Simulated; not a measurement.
Au on the 1x1 (100) surface of fcc Cu, one in a 2x2 cell, energies for each (26.4 Å²). Energies are against an atom of fcc Au, without zero-point or thermal terms; each row is named by its start.

All values below come from PBE (plane waves to 420 eV, PAW).

Which site binds most strongly?
A. top Cu
B. bridge Cu-Cu (span 2.6 Å)
C. hollow Cu-Cu-Cu-Cu over Cu at depth 1.8 Å

C, hollow Cu-Cu-Cu-Cu over Cu at depth 1.8 Å. Adsorption energies: hollow Cu-Cu-Cu-Cu over Cu at depth 1.8 Å -0.10 eV; bridge Cu-Cu (span 2.6 Å) 0.42 eV; top Cu 0.83 eV.
